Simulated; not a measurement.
Consider a 16-atom cell of (Ca,Sn)S started in the rock salt structure, site fractions Ca 0.875, Sn 0.125, short-range order -0.14 among the nearest mixed sites of the first mixed sublattice (0 is random, a negative value favours unlike neighbours), space group Fm-3m at the end, an ordered arrangement that its symmetry holds. Its start:

```yaml
crystal:
  lattice:
    - [0.00000, 5.73625, 5.73625]
    - [5.73625, 0.00000, 5.73625]
    - [5.73625, 5.73625, 0.00000]
  atoms:
    - { symbol: Ca, position: [0.00000, 0.00000, 0.00000] }
    - { symbol: Ca, position: [0.00000, 0.00000, 0.50000] }
    - { symbol: Ca, position: [0.00000, 0.50000, 0.00000] }
    - { symbol: Ca, position: [0.00000, 0.50000, 0.50000] }
    - { symbol: Ca, position: [0.50000, 0.00000, 0.00000] }
    - { symbol: Ca, position: [0.50000, 0.00000, 0.50000] }
    - { symbol: Sn, position: [0.50000, 0.50000, 0.00000] }
    - { symbol: Ca, position: [0.50000, 0.50000, 0.50000] }
    - { symbol: S, position: [0.25000, 0.25000, 0.25000] }
    - { symbol: S, position: [0.25000, 0.25000, 0.75000] }
    - { symbol: S, position: [0.25000, 0.75000, 0.25000] }
    - { symbol: S, position: [0.25000, 0.75000, 0.75000] }
    - { symbol: S, position: [0.75000, 0.25000, 0.25000] }
    - { symbol: S, position: [0.75000, 0.25000, 0.75000] }
    - { symbol: S, position: [0.75000, 0.75000, 0.25000] }
    - { symbol: S, position: [0.75000, 0.75000, 0.75000] }
```

The numbers are results of PBE (plane waves to 420 eV, PAW), not measurements. No spin–orbit coupling. Its k-point mesh 4×4×4, Fermi–Dirac width 0.01 eV.

Predict the alloy's volume, bond lengths and gap.

The volume per atom comes out as 23.66 Å³ and the Ca–S bonds (within 1.22 times the sum of covalent radii) comes out as 2.865 Å on average, from 2.833 to 2.871 (42). The S–Sn bonds (within 1.22 times the sum of covalent radii) is 2.909 Å on average, from 2.909 to 2.909 (6). The PBE gap over the mesh and listed points off it comes out as 1.89 eV.
